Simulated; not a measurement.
# Response to strain in InSb

The reference is InSb in the zinc blende structure (space group F-43m, No. 216; a = 6.450 Å). Axes: x, y, z lie along the cube axes.

Strains are applied to the cell and any free atomic positions relax; under biaxial strain the out-of-plane vector relaxes too.

Level of theory: LDA/PAW, spin-orbit coupling left out.

Candidates:
(a) biaxial strain −0.83 %, plane normal [111], relaxed out of plane
(b) biaxial strain −1.25 %, plane normal [111], relaxed out of plane
(c) biaxial strain +2.08 %, plane normal [111], relaxed out of plane

Notes on the quantities. energy relative to the base: free energy F.

Q: Order them by energy relative to the base, lowest first.

A: (a) biaxial strain −0.83 %, plane normal [111], relaxed out of plane (+1.4 meV/atom), (b) biaxial strain −1.25 %, plane normal [111], relaxed out of plane (+3.2 meV/atom), (c) biaxial strain +2.08 %, plane normal [111], relaxed out of plane (+8.3 meV/atom)

No phonon test of stability was made. All final runs are without spin polarisation.
